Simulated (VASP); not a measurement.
## InAs: energy against strain

InAs (zinc blende, F-43m, 28.479 Å³/atom and stress up to 0.05 GPa in the relaxed cell, cube axes along x, y and z) under a strain ε along a cube axis (axis z), the other axes held. r2SCAN in VASP (plane waves, PAW), 480 eV, 10×10×10 Γ-centred mesh, Gaussian smearing 0.05 eV; ions are relaxed, or left where forces stay under 0.02 eV/Å, within the symmetry of each cell.

Here s stands for strain and y for E less E0.

```csv
strain (%),E less E0 (meV/atom)
-1.50,1.87
-1.00,0.87
-0.50,0.25
0.00,0.00
0.50,0.12
1.00,0.59
1.50,1.41
3.00,?
```

### Question
Fit y against s with a parabola, and predict the withheld value at s = 3.00.

### Answer
Least squares gives y = 0.002 - 0.1479·s + 0.7281·s². Residuals (row less fit): 0.008, -0.008, -0.008, -0.002, 0.010, 0.008, -0.008; standard error 0.010 (degrees of freedom: 4). Twice the quadratic coefficient over the volume, 2 × 0.7281 meV × 10⁴ × 0.1602 / 28.479 Å³, is the elastic constant C11 = 81.9 ± 0.5 GPa (± standard error of the fit, which holds the terms cut off). At the withheld row, y = 0.002 - 0.1479 × 3.0 + 0.7281 × 3.0² = 6.111 meV/atom. The calculation gives 5.97 meV/atom, 0.141 meV/atom below the prediction (2.4 % of the calculated value). The row lies outside the fitted rows, so this is an extrapolation. From the scatter of the fitted rows alone, a prediction at this place has a standard error of 0.039 meV/atom, so the miss is 3.6 times that.

A polynomial of degree 3 through the 12 other runs of the series gives 5.95 there, so most of the miss is curvature that the fit leaves out. This level leaves no gap over 0.05 eV at strain 0.50, 1.00, 1.50, 3.00 %. Rows are the converged runs of the series near zero and its far end; series whose fitted rows scatter by over a few per cent of the range, as at a crossing or softening among them, aren't shown in this form, nor equations of state whose B0' disagrees with the runs' pressures. Most that stay on the fit to the last digits aren't either.
